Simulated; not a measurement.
Cell and atoms of liquid or glassy (it is in mid-quench) alumina (Al32O48): The frame is taken from the quench, at a set temperature of 1350 K (mean kinetic temperature of the ramp that ends there 1378 K), run with the CHGNet potential and a short-range wall. O atoms were pushed apart under 1.9 Å during the dynamics, to hinder bonds among them. The volume is set by the preparation, not predicted. It is a model cell: composition and starting density were chosen by hand, and all elements were melted together. The stretch lasted under a few ps.

```yaml
crystal:
  lattice:
    - [9.61033, 0.00000, 0.00000]
    - [0.00000, 9.61033, 0.00000]
    - [0.00000, 0.00000, 9.61033]
  atoms:
    - { symbol: Al, position: [0.50186, 0.79465, 0.54054] }
    - { symbol: Al, position: [0.33661, 0.98165, 0.44379] }
    - { symbol: Al, position: [0.73972, 0.61484, 0.60842] }
    - { symbol: Al, position: [0.75842, 0.89093, 0.74853] }
    - { symbol: Al, position: [0.41568, 0.21111, 0.24140] }
    - { symbol: Al, position: [0.94453, 0.39901, 0.57759] }
    - { symbol: Al, position: [0.27580, 0.56727, 0.70932] }
    - { symbol: Al, position: [0.41538, 0.48123, 0.42917] }
    - { symbol: Al, position: [0.56945, 0.92637, 0.23121] }
    - { symbol: Al, position: [0.82940, 0.44839, 0.09079] }
    - { symbol: Al, position: [0.58068, 0.36987, 0.64676] }
    - { symbol: Al, position: [0.16806, 0.31336, 0.79538] }
    - { symbol: Al, position: [0.34940, 0.71602, 0.19042] }
    - { symbol: Al, position: [0.07732, 0.01767, 0.63898] }
    - { symbol: Al, position: [0.78483, 0.81251, 0.02813] }
    - { symbol: Al, position: [0.08797, 0.21887, 0.10650] }
    - { symbol: Al, position: [0.27653, 0.84290, 0.72038] }
    - { symbol: Al, position: [0.37023, 0.47067, 0.01784] }
    - { symbol: Al, position: [0.86643, 0.99946, 0.26729] }
    - { symbol: Al, position: [0.50165, 0.81937, 0.96415] }
    - { symbol: Al, position: [0.60372, 0.58523, 0.20086] }
    - { symbol: Al, position: [0.09974, 0.78065, 0.38602] }
    - { symbol: Al, position: [0.67252, 0.26676, 0.32928] }
    - { symbol: Al, position: [0.21968, 0.30331, 0.47199] }
    - { symbol: Al, position: [0.79103, 0.12090, 0.55796] }
    - { symbol: Al, position: [0.57652, 0.21260, 0.96761] }
    - { symbol: Al, position: [0.01810, 0.96730, 0.94620] }
    - { symbol: Al, position: [0.11308, 0.47486, 0.25030] }
    - { symbol: Al, position: [0.85508, 0.67831, 0.35499] }
    - { symbol: Al, position: [0.99216, 0.65233, 0.83481] }
    - { symbol: Al, position: [0.80403, 0.36088, 0.82411] }
    - { symbol: Al, position: [0.52125, 0.05888, 0.73725] }
    - { symbol: O, position: [0.81536, 0.14140, 0.36061] }
    - { symbol: O, position: [0.15922, 0.89959, 0.52756] }
    - { symbol: O, position: [0.14533, 0.69519, 0.76905] }
    - { symbol: O, position: [0.39407, 0.40241, 0.60120] }
    - { symbol: O, position: [0.68703, 0.47940, 0.73389] }
    - { symbol: O, position: [0.66455, 0.77572, 0.92157] }
    - { symbol: O, position: [0.22635, 0.28560, 0.20285] }
    - { symbol: O, position: [0.61651, 0.76976, 0.66026] }
    - { symbol: O, position: [0.57029, 0.11951, 0.22013] }
    - { symbol: O, position: [0.45155, 0.84068, 0.12222] }
    - { symbol: O, position: [0.72856, 0.30416, 0.97158] }
    - { symbol: O, position: [0.77425, 0.65261, 0.15540] }
    - { symbol: O, position: [0.31092, 0.41674, 0.84050] }
    - { symbol: O, position: [0.89659, 0.99112, 0.62673] }
    - { symbol: O, position: [0.73105, 0.92444, 0.16948] }
    - { symbol: O, position: [0.70539, 0.42174, 0.22679] }
    - { symbol: O, position: [0.58717, 0.24720, 0.78569] }
    - { symbol: O, position: [0.08651, 0.44787, 0.70496] }
    - { symbol: O, position: [0.51009, 0.91166, 0.39155] }
    - { symbol: O, position: [0.90054, 0.50550, 0.90100] }
    - { symbol: O, position: [0.24847, 0.56310, 0.12141] }
    - { symbol: O, position: [0.35531, 0.79705, 0.87322] }
    - { symbol: O, position: [0.99269, 0.04736, 0.12638] }
    - { symbol: O, position: [0.87985, 0.25891, 0.68986] }
    - { symbol: O, position: [0.66234, 0.01582, 0.63853] }
    - { symbol: O, position: [0.98989, 0.36504, 0.13752] }
    - { symbol: O, position: [0.49436, 0.35981, 0.33038] }
    - { symbol: O, position: [0.23507, 0.50596, 0.40197] }
    - { symbol: O, position: [0.03332, 0.30797, 0.43826] }
    - { symbol: O, position: [0.50069, 0.59859, 0.05574] }
    - { symbol: O, position: [0.27093, 0.84808, 0.30952] }
    - { symbol: O, position: [0.69212, 0.69913, 0.41081] }
    - { symbol: O, position: [0.33130, 0.16425, 0.39733] }
    - { symbol: O, position: [0.54008, 0.02044, 0.90603] }
    - { symbol: O, position: [0.02800, 0.62125, 0.33252] }
    - { symbol: O, position: [0.98584, 0.77599, 0.98859] }
    - { symbol: O, position: [0.87211, 0.72190, 0.72247] }
    - { symbol: O, position: [0.36971, 0.68972, 0.62109] }
    - { symbol: O, position: [0.65643, 0.27705, 0.51620] }
    - { symbol: O, position: [0.85699, 0.53431, 0.49516] }
    - { symbol: O, position: [0.18493, 0.22354, 0.64244] }
    - { symbol: O, position: [0.45373, 0.62849, 0.33101] }
    - { symbol: O, position: [0.82954, 0.96131, 0.90891] }
    - { symbol: O, position: [0.07779, 0.22262, 0.91315] }
    - { symbol: O, position: [0.92700, 0.84919, 0.36655] }
    - { symbol: O, position: [0.14791, 0.97640, 0.79529] }
    - { symbol: O, position: [0.43572, 0.30016, 0.06295] }
    - { symbol: O, position: [0.39407, 0.97599, 0.62584] }
```

The numbers are results of PBE, scalar-relativistic without spin-orbit coupling (plane waves to 420 eV, PAW), not measurements. Sampling: the zone centre alone; Fermi-Dirac width 0.1 eV; no spin polarisation.

Q: What static pressure (without the ions' kinetic part) does the frame have on this sampling and cutoff?

A: 5.27 GPa

Q: Give the DFT forces beside those of the CHGNet potential, and the mean absolute difference of the components.

A: 
| atom | Fx | Fy | Fz | Fx CHGNet | Fy CHGNet | Fz CHGNet |
|---|---|---|---|---|---|---|
| Al1 | 0.43 | -0.38 | -2.66 | 0.08 | -0.29 | -2.83 |
| Al2 | -1.16 | 0.46 | -0.90 | -0.92 | 0.22 | -1.07 |
| Al3 | 0.27 | 4.31 | 1.87 | 0.01 | 3.44 | 1.45 |
| Al4 | 1.28 | -2.30 | -0.44 | 1.14 | -1.82 | -0.47 |
| Al5 | -2.49 | 4.17 | -1.49 | -2.21 | 3.48 | -1.28 |
| Al6 | 3.48 | -1.37 | -0.75 | 3.13 | -1.12 | -0.59 |
| Al7 | -2.51 | -2.50 | 1.31 | -2.01 | -2.55 | 1.22 |
| Al8 | -1.51 | 1.42 | -0.39 | -1.16 | 1.14 | 0.02 |
| Al9 | -0.48 | 2.19 | -0.38 | -0.72 | 1.57 | -0.71 |
| Al10 | 0.60 | -0.09 | -1.84 | 0.63 | -0.10 | -1.71 |
| Al11 | -3.07 | -2.40 | 1.01 | -2.78 | -1.67 | 0.86 |
| Al12 | -0.45 | -0.12 | -0.61 | -0.36 | -0.18 | -0.64 |
| Al13 | -1.87 | -2.68 | 1.90 | -1.69 | -2.31 | 1.74 |
| Al14 | -1.33 | 2.61 | 0.15 | -1.39 | 2.72 | -0.06 |
| Al15 | 5.73 | 0.12 | 1.79 | 5.27 | 0.24 | 1.95 |
| Al16 | -0.73 | -0.70 | -1.74 | -0.43 | -0.91 | -1.84 |
| Al17 | -1.96 | -0.71 | 1.69 | -1.50 | -0.70 | 1.52 |
| Al18 | -0.30 | -1.26 | -0.62 | -0.22 | -1.15 | -0.76 |
| Al19 | 2.00 | -0.89 | -1.29 | 1.87 | -1.06 | -1.31 |
| Al20 | 0.45 | 0.13 | -5.66 | 0.41 | 0.03 | -5.08 |
| Al21 | 0.94 | -1.06 | 2.98 | 0.87 | -0.79 | 2.95 |
| Al22 | 1.82 | 2.01 | -0.07 | 1.65 | 1.53 | -0.15 |
| Al23 | -1.01 | 0.70 | 0.06 | -0.92 | 0.57 | -0.12 |
| Al24 | -2.13 | -0.47 | 0.90 | -1.95 | -0.43 | 0.87 |
| Al25 | -0.44 | 2.06 | 0.74 | -0.36 | 1.93 | 0.47 |
| Al26 | -1.59 | -1.11 | 0.22 | -1.62 | -1.11 | 0.23 |
| Al27 | -1.20 | -0.83 | -0.60 | -0.85 | -0.81 | -0.41 |
| Al28 | 1.80 | -1.36 | 0.20 | 1.48 | -1.20 | 0.20 |
| Al29 | -0.55 | -1.40 | -1.25 | -0.38 | -1.18 | -1.08 |
| Al30 | -1.59 | 0.08 | 1.78 | -1.70 | 0.06 | 1.92 |
| Al31 | 1.05 | 0.63 | -0.69 | 0.93 | 0.88 | -0.84 |
| Al32 | 0.01 | 1.86 | -1.36 | 0.12 | 1.64 | -1.29 |
| O33 | -0.82 | 0.04 | 1.25 | -0.93 | 0.32 | 1.39 |
| O34 | 1.06 | -0.08 | -0.12 | 1.07 | -0.32 | 0.15 |
| O35 | 3.87 | 0.06 | -2.20 | 3.85 | 0.11 | -2.13 |
| O36 | 1.76 | 1.60 | -1.36 | 1.29 | 1.46 | -1.41 |
| O37 | 0.36 | 2.01 | -1.53 | 0.48 | 1.79 | -1.34 |
| O38 | -2.40 | -1.52 | -2.80 | -2.45 | -1.54 | -2.76 |
| O39 | -0.13 | -0.39 | 0.20 | -0.15 | -0.18 | 0.40 |
| O40 | 3.41 | -1.57 | 2.04 | 3.21 | -1.05 | 1.99 |
| O41 | -0.03 | 0.05 | -0.16 | 0.21 | 0.38 | 0.02 |
| O42 | 0.72 | 2.81 | 3.71 | 0.64 | 2.56 | 3.44 |
| O43 | 2.01 | 0.95 | 3.59 | 2.13 | 1.01 | 3.84 |
| O44 | 1.10 | -0.28 | -0.38 | 1.09 | -0.27 | -0.52 |
| O45 | 1.00 | 2.88 | 1.94 | 0.96 | 2.77 | 1.99 |
| O46 | 2.52 | 0.04 | -0.44 | 2.34 | -0.07 | -0.07 |
| O47 | 1.92 | -0.71 | -0.16 | 1.83 | -0.71 | -0.21 |
| O48 | 1.01 | -0.42 | -0.24 | 0.98 | -0.39 | -0.31 |
| O49 | -2.61 | -1.57 | -1.89 | -2.43 | -1.62 | -2.06 |
| O50 | -0.81 | 2.12 | -1.50 | -0.84 | 2.34 | -1.44 |
| O51 | -1.68 | 0.04 | 3.34 | -1.58 | -0.03 | 3.46 |
| O52 | -0.91 | -1.43 | 2.05 | -0.99 | -1.33 | 2.11 |
| O53 | -1.20 | 0.90 | 1.02 | -1.11 | 0.80 | 0.73 |
| O54 | 0.52 | -0.18 | 0.15 | 0.40 | -0.04 | -0.01 |
| O55 | 1.16 | 0.66 | 0.39 | 1.00 | 0.74 | 0.24 |
| O56 | -1.01 | 0.77 | -1.17 | -1.09 | 0.38 | -1.22 |
| O57 | -0.50 | 0.78 | 0.01 | -0.41 | 0.61 | -0.06 |
| O58 | -1.33 | 3.09 | 1.58 | -1.31 | 2.78 | 1.58 |
| O59 | 0.04 | -1.42 | -0.69 | 0.16 | -1.57 | -0.71 |
| O60 | 0.12 | -3.12 | 0.77 | 0.17 | -2.74 | 0.76 |
| O61 | 0.56 | 0.91 | -0.24 | 0.47 | 0.93 | -0.32 |
| O62 | -0.79 | -0.61 | -0.67 | -0.72 | -0.47 | -0.62 |
| O63 | -2.45 | -1.40 | -0.29 | -2.27 | -1.08 | -0.09 |
| O64 | -2.68 | -0.14 | 1.46 | -2.60 | -0.23 | 1.39 |
| O65 | -0.56 | -2.63 | 1.45 | -0.46 | -2.31 | 1.60 |
| O66 | -0.68 | 0.48 | 2.76 | -0.67 | 0.51 | 2.70 |
| O67 | 0.72 | 0.18 | -1.62 | 0.65 | 0.14 | -1.58 |
| O68 | -0.35 | 0.48 | 0.26 | -0.36 | 0.42 | 0.20 |
| O69 | -2.28 | 0.42 | -1.88 | -2.41 | 0.53 | -1.90 |
| O70 | -0.17 | 1.30 | -1.89 | -0.36 | 1.12 | -1.67 |
| O71 | 1.52 | -1.15 | -0.99 | 1.41 | -1.19 | -0.93 |
| O72 | -0.04 | -0.89 | 0.93 | 0.05 | -0.86 | 0.90 |
| O73 | 0.58 | -3.71 | -1.78 | 0.42 | -3.72 | -1.75 |
| O74 | 1.37 | 1.27 | -1.74 | 1.38 | 1.38 | -1.55 |
| O75 | 1.30 | 1.39 | -0.77 | 1.16 | 1.35 | -0.87 |
| O76 | -0.17 | -1.72 | 3.36 | -0.26 | -1.80 | 3.43 |
| O77 | 0.61 | 1.64 | -0.82 | 0.70 | 1.84 | -0.89 |
| O78 | -0.31 | -0.87 | 1.74 | -0.28 | -0.92 | 1.60 |
| O79 | 1.64 | -1.01 | -0.95 | 1.50 | -0.88 | -0.99 |
| O80 | -0.41 | -1.18 | 0.39 | -0.27 | -0.99 | 0.35 |
(forces in eV/Å)
Mean absolute difference 0.151 eV/Å against an r.m.s. DFT component of 1.62 eV/Å.
